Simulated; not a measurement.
The slab is MgO(100), 3x3 primitive surface cells, 3 layers, lowest layer fixed; cell 8.9 x 8.9 Å; about 4 Å thick over the host's atoms, 18 atoms held. All values below come from PBE-D3(BJ) (plane waves to 420 eV, PAW). k mesh 1 x 1 x 1. The slab states were run without spin polarisation. Slab thickness, cell and mesh are as stated and are not converged limits. Energies are static: no zero-point or thermal part. Each state was relaxed from one prepared geometry.

One HF a cell is brought to MgO(100). Relaxed result near the molecule:

```
atom     x (Å)   y (Å)  z (Å)
------  ------  ------  -----
Mg(0)   -0.058  -0.072  5.238
O(1)     1.396   1.382  5.377
Mg(6)   -0.041   3.017  5.234
O(7)     1.482   4.460  5.241
Mg(18)   3.030  -0.054  5.234
O(19)    4.473   1.468  5.241
Mg(24)   3.082   3.069  5.456
F(a0)    2.477   2.464  7.222
H(a1)    1.729   1.716  6.321
```

Q: What is the energy change on arrival against the free HF and the slab before, and how much of it is dispersion?

A: -1.08 eV (negative: bound); the D3 term gives -0.15 eV of it. Bonds to the surface: O(1)-H(a1) 1.06 Å, Mg(24)-F(a0) 1.96 Å. A bond of the molecule or of the site has already stretched, broken or formed on arrival.
